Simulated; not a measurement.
Start from SrO in the rock salt structure (space group Fm-3m, No. 225; a = 5.195 Å). Axes: x, y, z lie along the cube axes.

Level of theory: DFT with PBE, PAW potentials and a 420 eV plane-wave cutoff, no SOC.

Strains are applied to the cell and any free atomic positions relax; under biaxial strain the out-of-plane vector relaxes too.

One change was made to it. Results:

The valence-band top at Γ (three highest levels, from the VBM) goes from 0.00, 0.00, 0.00 eV to 0.00, -0.07, -0.07 eV; the band gap shrinks by 0.10 eV (3.33 eV → 3.23 eV).

Question: Which change produced these results?
(A) biaxial strain +1.50 %, plane normal [001], relaxed out of plane
(B) biaxial strain +2.50 %, plane normal [001], relaxed out of plane
(C) biaxial strain −1.00 %, plane normal [001], relaxed out of plane

Answer: A, biaxial strain +1.50 %, plane normal [001], relaxed out of plane. For comparison, the band gap in the other runs: biaxial strain +2.50 %, plane normal [001], relaxed out of plane gives 3.17 eV; biaxial strain −1.00 %, plane normal [001], relaxed out of plane gives 3.29 eV.

Whether these cells are dynamically stable was not tested.
